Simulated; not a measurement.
Take KNbO$_{3}$ (space group P4mm, No. 99) as the base.

KNbO3 has the tetragonal space group P4mm (No. 99), Pearson symbol tP5. Conventional cell: a = 3.9753 Å, b = 3.9753 Å, c = 4.1075 Å, α = 90.00°, β = 90.00°, γ = 90.00°. Nb on 1b is coordinated by 1 O at 1.845 Å and 4 O at 1.996 Å and 1 O at 2.262 Å (octahedral). K on 1a sees 12 O at 2.780–2.938 Å (cuboctahedral). O1 on 1b has 1 Nb at 1.845 Å and 1 Nb at 2.262 Å and 4 K at 2.814 Å (octahedral). O2 on 2c sees 2 Nb at 1.996 Å and 2 K at 2.780 Å and 2 K at 2.938 Å (octahedral). (Neighbours: up to the widest gap in distance over summed covalent radii, below 1.35, at either atom; cation-cation and far metal-metal contacts left out.)

Level of theory: r2SCAN (plane waves to 500 eV, PAW, no spin-orbit coupling).

Before the change:

```
Property                Value
-------------------  --------
Band gap              2.00 eV
Volume per atom      12.98 Å³
Smallest direct gap   2.90 eV
```

Now apply this change: cell and atoms relaxed at a pressure of 1.8 GPa.

Question: What does the calculation give for the band gap, volume per atom and smallest direct gap after the change?

Answer: The band gap goes up by 0.01 eV to 2.01 eV; the volume per atom decreases by 0.18 Å³ to 12.80 Å³; the smallest direct gap hardly moves (2.90 eV against 2.91 eV).

Load acts through the strain it causes; cell and atoms are relaxed under it. No phonon test of stability was made. This is not the structure that KNbO3 has at room temperature and ambient pressure.

The program is an electronic-structure code.
